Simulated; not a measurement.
The parent structure is AgI in the zinc blende structure (space group F-43m, No. 216; a = 6.4499 Å). Axes: x, y, z lie along the cube axes.

All numbers come from PBEsol (plane waves to 420 eV, PAW, scalar-relativistic without spin-orbit coupling).

One thing is altered: tensor shear ε_xz = +2.49 % (engineering shear γ = 0.0498); the atoms relax in the strained cell.

### Question
Predict the stress tensor and what it implies for the stiffness.

### Answer
Stress of the strained cell less that of the base (GPa, compression positive):
```
  -0.04    0.00   -0.50
   0.00   -0.02    0.00
  -0.50    0.00   -0.04
```

Then −Δσ/γ with γ = 2ε = 0.0498 gives secant stiffness values (nonlinear terms included at this strain): C55 ≈ 10.0 GPa.

No phonon test of stability was made.

The program is a quantum-chemistry and plane-wave code.
